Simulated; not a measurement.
A structure of (Zr,Si)O2 alloy cell Zr7O16Si (tetragonal zirconia type start) off equilibrium:

```xyz
24
Lattice="3.6146 3.6146 0.0012 -3.6139 3.6139 -0.0027 0.0057 -0.0022 10.4584" Properties=species:S:1:pos:R:3 pbc="T T T"
Zr     1.8197     1.7981     2.6447
Zr     1.8154     1.8104     7.8109
Zr    -1.7975     1.8007     2.6490
Zr    -1.7993     1.8143     7.8068
Zr    -0.0011    -0.0078    -0.0082
Zr     0.0070     0.0000     5.2286
Zr     0.0016     3.6058     0.0031
Si     0.0087     3.6171     5.2301
O     -1.7809     3.6017     1.5889
O     -2.2425     3.6185     6.8312
O      1.8054     3.6102     1.5972
O      2.2582     3.6189     6.8403
O     -1.3798     3.6118     4.2808
O     -1.7870     3.6259     9.3902
O      1.4019     3.6168     4.2901
O      1.8039     3.6224     9.3951
O      0.0159     1.8051     1.0615
O      0.0116     2.2259     6.1731
O      0.0048     5.4112     1.0651
O      0.0084     5.0080     6.1752
O      0.0145     1.3631     3.6199
O      0.0066     1.8205     8.8644
O      0.0078     5.8628     3.6249
O      0.0098     5.4320     8.8659
```

Method: PBE (plane waves to 420 eV, PAW). Scalar-relativistic, without spin–orbit coupling. Its k-point mesh 5×5×2, Fermi–Dirac width 0.01 eV.

Problem. What forces act on the atoms (eV/Å, in the order given), and what is the pressure?

Solution. 
| atom | Fx | Fy | Fz |
|---|---|---|---|
| Zr1 | 0.006 | 0.006 | 0.081 |
| Zr2 | -0.009 | 0.019 | -0.068 |
| Zr3 | 0.005 | -0.003 | 0.095 |
| Zr4 | 0.011 | -0.028 | -0.059 |
| Zr5 | 0.023 | -0.005 | 0.031 |
| Zr6 | -0.020 | 0.022 | -0.002 |
| Zr7 | -0.014 | 0.008 | 0.022 |
| Si8 | 0.010 | -0.015 | -0.028 |
| O9 | 0.001 | 0.026 | 0.167 |
| O10 | 0.053 | -0.006 | 0.193 |
| O11 | -0.014 | 0.010 | 0.130 |
| O12 | -0.019 | 0.005 | 0.163 |
| O13 | -0.167 | 0.008 | -0.055 |
| O14 | 0.010 | -0.011 | 0.248 |
| O15 | 0.197 | 0.022 | -0.101 |
| O16 | -0.003 | -0.012 | 0.263 |
| O17 | -0.005 | 0.018 | -0.267 |
| O18 | -0.031 | -0.175 | 0.096 |
| O19 | 0.002 | -0.017 | -0.278 |
| O20 | -0.017 | 0.176 | 0.091 |
| O21 | -0.042 | 0.019 | -0.174 |
| O22 | -0.001 | 0.020 | -0.163 |
| O23 | 0.028 | -0.048 | -0.223 |
| O24 | -0.004 | -0.037 | -0.163 |

Pressure: -4.17 GPa.
